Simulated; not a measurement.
## Response to strain in BeTe

The parent structure is BeTe in the zinc blende structure (space group F-43m, No. 216; a = 5.664 Å). Axes: x, y, z lie along the cube axes.

Strains are applied to the cell and any free atomic positions relax; under biaxial strain the out-of-plane vector relaxes too.

Calculations: unnamed code, PBE, PAW, cutoff 420 eV, scalar-relativistic without spin-orbit coupling.

Notes on the quantities. pressure: mean of the normal stresses, compression positive.

```json
[
 {"case": "base", "pressure": "0.01 GPa", "shortest interatomic distance": "2.452 Å", "out-of-plane strain": "–"},
 {"case": "biaxial strain −2.50 %, plane normal [111], relaxed out of plane", "pressure": "2.53 GPa", "shortest interatomic distance": "2.411 Å", "out-of-plane strain": "+1.00 %"},
 {"case": "biaxial strain −1.67 %, plane normal [111], relaxed out of plane", "pressure": "1.63 GPa", "shortest interatomic distance": "2.424 Å", "out-of-plane strain": "+0.66 %"},
 {"case": "biaxial strain −1.25 %, plane normal [111], relaxed out of plane", "pressure": "1.20 GPa", "shortest interatomic distance": "2.431 Å", "out-of-plane strain": "+0.50 %"},
 {"case": "biaxial strain −0.83 %, plane normal [111], relaxed out of plane", "pressure": "0.79 GPa", "shortest interatomic distance": "2.438 Å", "out-of-plane strain": "+0.33 %"},
 {"case": "biaxial strain −0.42 %, plane normal [111], relaxed out of plane", "pressure": "0.40 GPa", "shortest interatomic distance": "2.445 Å", "out-of-plane strain": "+0.16 %"},
 {"case": "biaxial strain +0.42 %, plane normal [111], relaxed out of plane", "pressure": "-0.38 GPa", "shortest interatomic distance": "2.453 Å", "out-of-plane strain": "-0.15 %"},
 {"case": "biaxial strain +0.83 %, plane normal [111], relaxed out of plane", "pressure": "-0.73 GPa", "shortest interatomic distance": "2.453 Å", "out-of-plane strain": "-0.31 %"},
 {"case": "biaxial strain +1.25 %, plane normal [111], relaxed out of plane", "pressure": "-1.08 GPa", "shortest interatomic distance": "2.453 Å", "out-of-plane strain": "-0.47 %"},
 {"case": "biaxial strain +1.67 %, plane normal [111], relaxed out of plane", "pressure": "-1.42 GPa", "shortest interatomic distance": "2.453 Å", "out-of-plane strain": "-0.62 %"}
]
```

No phonon test of stability was made.
